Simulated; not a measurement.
A self-consistent single point of NaSbF₆ (P1, 8 atoms in the cell) with the unnamed code.

Method: HSE06, default PAW files made with PBE (plane waves; the unnamed code).

```
CELL_PARAMETERS angstrom
      0.00000     4.13460     4.13460
      4.13460     0.00000     4.13460
      4.13460     4.13460     0.00000
ATOMIC_POSITIONS crystal
  Na 0.50044 0.50510 0.50133
  Sb 0.00131 0.00356 0.99438
  F  0.77211 0.76894 0.22642
  F  0.23028 0.22107 0.77239
  F  0.23091 0.77189 0.77505
  F  0.76522 0.22962 0.23120
  F  0.77415 0.22797 0.76863
  F  0.22559 0.77185 0.23060
```

Reference input (self-consistent single point, DFT, HSE06, plane waves, default PAW files made with PBE): basis.ecutwfc = 420 eV; kpoints.mp_grid.grid = 3 3 3; hamiltonian.xc = hse06; hamiltonian.pseudopotentials = {kind: paw} (the program's default PAW files); scf.occupations.method = fixed. This run's input differs from it in these lines:

Unnamed-code input:
```diff
@@ -16,3 +16,3 @@
 basis:
-  ecutwfc: 420.0 eV
+  ecutwfc: 295.0 eV
 kpoints:
```

Output (repeated stretches shortened):

```
   [... inner SCF lines left out ...]
SCF 1 stopped early in 4 iterations: F = -12819.565005 eV  dr2 = 1.29e-3
Functional: x = pbe(κ = 0.804, μ = 0.2195149727645171) + 0.25 (exact − pbe) at short range (hse, ω = 0.20786987370883472 Å⁻¹), c = pbe(β = 0.06672455060314922); HSE06 as pw.x's `hse` composes it (authors' and Libxc's form: `xc: wpbeh`)
Exchange kernel: α = 0.2500, screened, ω = 0.2079 Å⁻¹, Wigner–Seitz truncation, v(0) = 1037.0345 eV·Å³, q-mesh 3×3×3, nearest image of the exchange supercell L = 17.54 Å, pair-density grid 24×24×24, without the augmentation charges, whose exchange [...]
   [... lines left out ...]
hybrid outer 2: dexx = +1.102e-6 eV, tail = 3.16e-8 eV, Δε = 6.68e-3 eV (about 1.66e-4 eV left of the loop's levels), ΔF = 2.12e-2 eV/Å (tail 2.25e-3)
Exchange kernel: α = 0.2500, screened, ω = 0.2079 Å⁻¹, Wigner–Seitz truncation, v(0) = 1037.0345 eV·Å³, q-mesh 3×3×3, nearest image of the exchange supercell L = 17.54 Å, pair-density grid 24×24×24, without the augmentation charges, whose exchange [...]
SCF 4 converged in 2 iterations: F = -12823.521263 eV  dr2 = 6.06e-10
hybrid outer 3: dexx = +9.050e-10 eV, tail = 1.29e-9 eV, Δε = 7.54e-5 eV (about 1.80e-5 eV left of the loop's levels), ΔF = 3.83e-4 eV/Å (tail 3.29e-4)
hybrid SCF converged: 3 outer / 13 inner (+4 warm-up), last move |dexx| = 9.05e-10 eV, tail = 1.29e-9 eV
Stability not checked (fock_operator)
Free energy (F): -12823.521263 eV
Frozen-core exchange: fock
Internal energy: -12823.521263 eV  (E = F + TS)
E sigma→0 (E₀):  -12823.521263 eV
Fermi energy:    -3.598688 eV
--- Forces (eV/Å), atoms counted from 1 ---
  atom   1  Na    -0.06994194    -0.07341437    -0.05754200
  atom   2  Sb     1.09734932     0.86717663    -1.76286082
  atom   3  F      0.01925215    -0.05309527     0.87490981
  atom   4  F      0.12290845    -0.03286036     0.88504089
   [... lines left out ...]
  atom   8  F      0.04702313    -0.52676863     0.01772660
--- Stress (GPa, compression-positive) ---
        0.216606       0.043795       0.218251
        0.043795       0.239738       0.063647
        0.218251       0.063648       1.134230
  P = ⅓ Tr σ = 0.5302 GPa (5.302 kbar)
  The stress holds the Pulay correction. Without it, at fixed plane waves, as pw.x and ABINIT print it: P = -30.7852 GPa
```

The run converged, with 17 iterations in all over 4 SCF loops. Against the reference run the free energy goes up by 524 meV/atom, the pressure goes from 0.89 to 0.53 GPa, the largest force goes from 2.156 to 2.250 eV/Å and the gap on the mesh hardly changes (7.730 to 7.736 eV).

The starting cell comes from a database of computed structures (which also holds hypothetical and non-ambient phases and stackings), without a prior relaxation at this level. Its atoms were displaced at random from the sites of space group no. 225. Spin-orbit coupling is off. Forces in this geometry exceed 1 eV/Å. The unnamed code's pressure includes its estimate of the finite-basis (Pulay) stress. Without the estimate this run gives -30.79 GPa. The cutoff lies below the one recommended for these files.

Cost on one core of a shared machine: roughly 2 min.
